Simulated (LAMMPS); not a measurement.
LAMMPS 22 Jul 2025, classical MD, AIREBO (CH.airebo): C, 21952 atoms.

* **task**: MD, nve
* **potential**: AIREBO, CH.airebo
* **copies of the repeat unit**: 14×14×14
* **shape (slab and sphere leave vacuum in the box)**: bulk
* **temperature**: 800 K
* **neighbor skin**: 2 Å
* **neigh_modify**: every 1 delay 0 check yes
* **thermo**: 10
* **newton**: on (default)
* **atom_modify sort (bins of 2 Å where set)**: 1000 (default)
* **comm_style**: brick (default)
* **box**: 49.9 × 49.9 × 49.9 Å
* **start**: generated diamond lattice, warmed in an untimed run
* **compared values**: energy and forces of the first step, drift over the run

Machine: one whole node, Arm Neoverse V2, 96 cores on 1 socket, no SMT, 1 L3 cache group; 94 cores' worth of CPU time may be used.

Wall times, medians of two to five repeats, each run alone on the node (launch to exit). Processes are pinned to neighbouring cores unless said otherwise. The build: PyPI wheel: MPICH, OPENMP and OPT packages; another build can shift the numbers. Scratch files lie in a memory file system. A preparatory run goes ahead and isn't timed.

All on 48 ranks. The candidates, on 48 cores each, agree within 1.0 meV/atom in energy, 10 meV/Å in forces on 48 atoms, 0.20 meV an atom in drift of the total energy:
A. steps = 800, timestep = 0.25 fs
B. steps = 400, timestep = 0.5 fs
C. steps = 200, timestep = 1 fs
D. steps = 133, timestep = 1.5 fs

**Question.** All four cover about 0.2 ps. How many times as long as D does A take from launch to exit, and why isn't it the full ratio of their steps?

**Answer.** 5.3× as long: 12 s against 2.2 s. The time per step is the same, but start-up and exit take about as long in both runs, which weighs more in the short one.

```csv
candidate,wall time,repeats,neighbour list builds
D,2.2 s,3 runs within 1 %,0
C,3.2 s,3 runs within 2 %,0
B,6.0 s,3 runs within 1 %,0
A,12 s,3 runs within 1 %,0
```

From the slowest to the fastest: The largest move is in pair forces (Pair): 11 s to 1.8 s. The steps go from 800 to 133.
